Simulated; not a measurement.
System: rock-salt KH. Method: G0W0@PBEsol (unnamed code hard PAW, contour deformation).

The same calculation (at the measured cell, 23.149 Å³/atom) with different numerical settings; throughout: response cutoff 100 eV, empty bands 193:

```tsv
run	k mesh	quasiparticle gap on the mesh (eV)	quasiparticle gap at Γ (eV)	rough time
1	4×4×4	5.618	12.578	40 core-s
2	6×6×6	5.632	12.587	3 core-min
3	8×8×8	5.632	12.595	20 core-min
4	10×10×10	5.631	12.595	90 core-min
```

In the column quasiparticle gap at Γ (eV) the first row differs from the last by -0.017 and the next to last by 0.000.

The last row is no converged limit: other settings stay fixed.
